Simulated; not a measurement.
Amorphous In₂₄O₄₁Nb₂

It comes from a melt-quench run on a machine-learned potential (CHGNet), relaxed afterwards by DFT. O atoms were pushed apart under 1.9 Å during the dynamics, to hinder bonds among them. The hot cell started wider than the set density and was brought back towards it in steps. It is the lowest in DFT energy of 2 quenches. It is a model cell: composition and starting density were chosen by hand, and all elements were melted together. No dispersion term was used.

Methods: PBE, scalar-relativistic without spin-orbit coupling; r2SCAN, scalar-relativistic without spin-orbit coupling; HSE06, scalar-relativistic without spin-orbit coupling. Geometry, pressure, stress and energy are those of the PBE run. Its sampling: a 2×2×2 Γ-centred mesh; Fermi-Dirac width 0.02 eV; no spin polarisation. Other functionals are single points at the zone centre (r2SCAN at 500 eV; exact exchange cut at the cell's faces), free to take moments where seeds were set. At PBE the levels at the filled edge of the gap are localised (band-tail or defect states).

```json
{
 "number_of_atoms_in_the_cell": "67",
 "Density (volume relaxed, without dispersion)": "6.34 g/cm³",
 "volume_per_atom": "14.06 Å^3",
 "Pressure on a 2×2×2 Γ-centred mesh": "0.18 GPa",
 "Largest force and stress component on that mesh (the relaxation ran on the zone centre alone)": "0.14 eV/Å and 0.2 GPa",
 "Energy relative to bixbyite In2O3 + Nb2O5 (C2/m) (lowest mix at this level among the phases computed, not always the ambient ones)": "0.104 eV/atom",
 "Level gap on a 2×2×2 Γ-centred mesh (PBE)": "0.91 eV",
 "Level gap at the zone centre (PBE)": "0.91 eV",
 "Level gap at the zone centre (r2SCAN)": "1.38 eV",
 "Level gap at the zone centre (HSE06)": "2.34 eV"
}
```

Bonds are counted up to In-In 3.12 Å, In-O 2.64 Å, In-Nb 3.12 Å, O-O 1.58 Å, O-Nb 2.53 Å, Nb-Nb 3.12 Å. Two cations that share two anions don't count as bonded, nor two that share one unless they lie closer than In-In 3.04 Å, In-Nb 3.04 Å, Nb-Nb 3.04 Å.

- Mean coordination of In by anions: 5.50 (1 with 4, 10 with 5, 13 with 6)
- Mean coordination of O: 3.51 (2 with 2, 16 with 3, 23 with 4)
- Mean coordination of Nb by anions: 6.00 (2 with 6)
- Mean In-O bond: 2.201 Å (spread 0.103 Å, 132 counted)
- Mean O-Nb bond: 2.040 Å (spread 0.173 Å, 12 counted)

Its density started from a set value of 6.32 g/cm³. Cooling (nominally 280 K/ps over its main leg) ran many orders faster than in experiment, which tends to leave more defects and strain. A cell of this size samples the disorder only roughly. Volume and shape were free in the relaxation. On a 2×2×2 Γ-centred mesh force components of up to 0.14 eV/Å stay, since the relaxation ran on the zone centre alone.
